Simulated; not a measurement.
An input (DFT with r2SCAN, PAW potentials and a 500 eV plane-wave cutoff, no SOC):

Input:
```yaml
crystal:
  lattice:
    - [0, 3.0485429851, 3.0485429851]
    - [3.0485429851, 0, 3.0485429851]
    - [3.0485429851, 3.0485429851, 0]
  atoms:
    - { symbol: Se, position: [0.75, 0.75, 0.75] }
    - { symbol: Cd, position: [0, 0, 0] }
basis: { ecutwfc: 500, ecutrho_ratio: 4, xc_grid: 4, fft_grid_basis: typed }
kpoints: { mp_grid: { grid: [9, 9, 9] } }
hamiltonian:
  xc: r2scan
  dispersion: none
  pseudopotentials: { kind: paw }
scf: { occupations: { method: fermi_dirac, width: 0.05 }, convergence: { dr2_threshold: 0.0000000002 } }
relax: { f_tol: 0.005, max_steps: 50 }
output: { forces: true, stress: true }
checkpoint: { write: state.ck, write_every: 1000 }
```

### Question
Which set-up lines will the program print for symmetry, k-points, plane waves at Γ and bands?

### Answer
Space group F-43m (ITA 216) with 24 operations, k-points 35 of 729, 1459 plane waves at Γ, 22 bands.

### Question
And the final pressure?

### Answer
0.96 GPa (compression positive).

No symmetry-breaking start was tried, so stability is untested.
